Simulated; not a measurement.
```
CELL_PARAMETERS angstrom
      4.07765     0.00000     0.00000
      0.00000     5.75065     0.00000
      0.00000     0.00000    28.11449
ATOMIC_POSITIONS crystal
  Mg 0.00000 0.01550 0.00059
  S  0.50000 0.25964 0.99980
  Mg 0.50000 0.51750 0.07054
  S  0.00000 0.76265 0.07148
  Mg 0.00000 0.01734 0.14219
  S  0.50000 0.26377 0.14178
  Mg 0.50000 0.51686 0.21301
  S  0.00000 0.76321 0.21301
  Mg 0.00000 0.01734 0.28382
  S  0.50000 0.26377 0.28423
  Mg 0.50000 0.51750 0.35547
  S  0.00000 0.76265 0.35453
  Mg 0.00000 0.01550 0.42542
  S  0.50000 0.25964 0.42621
  Zn 0.50000 0.48644 0.49669
  Se 0.00000 0.73537 0.49792
  Zn 0.00000 0.98552 0.56966
  Se 0.50000 0.23503 0.56881
  Zn 0.50000 0.48596 0.64092
  Se 0.00000 0.73451 0.64133
  Zn 0.00000 0.98643 0.71301
  Se 0.50000 0.23504 0.71301
  Zn 0.50000 0.48596 0.78509
  Se 0.00000 0.73451 0.78468
  Zn 0.00000 0.98552 0.85635
  Se 0.50000 0.23503 0.85720
  Zn 0.50000 0.48644 0.92932
  Se 0.00000 0.73537 0.92809
```

Methods: PBE (plane waves to 420 eV, PAW); r2SCAN (plane waves to 500 eV, PAW); HSE06 (plane waves to 420 eV, PAW). Geometries and values that name no level are of the first. No spin–orbit coupling; PBE gaps are too small against experiment. Its k-point mesh 6×4×1, Fermi–Dirac width 0.01 eV. HSE06 ran on meshes of its own (4×3×1, 5×4×5); its edges and gaps are taken over the mesh and over extra points off it, mostly where PBE has its edges.

### Question
This cell holds two materials in layers. Name them, and give its gap and band alignment.

### Answer
A (110) superlattice of 7 layers of MgS and 7 of ZnSe (both in the zinc blende type), in-plane lattice that of Ge; the cell holds Mg7S7Zn7Se7 (MgS held in this type, which need not be the stable form); the substrate's cell, relaxed on its own mesh, departs from cubic by 0.3 %. Offsets are the edge of ZnSe less that of MgS.
The strain of bulk MgS held on this lattice, in plane and along the normal comes out as +1.20 and +0.92 %, then -0.86 % and the strain of bulk ZnSe held on this lattice, in plane and along the normal is +0.59 and +0.31 %, then -0.29 %. The PBE gap of the superlattice over the mesh and listed points off it is 1.52 eV, the HSE06 gap of the superlattice over the mesh and listed points off it comes out as 2.58 eV and the r2SCAN gap of the superlattice over the mesh and listed points off it comes out as 2.07 eV. The valence offset, ZnSe less MgS (PBE) is +1.24 eV and the valence offset, ZnSe less MgS (HSE06 edges on the PBE line-up) comes out as +1.33 eV.
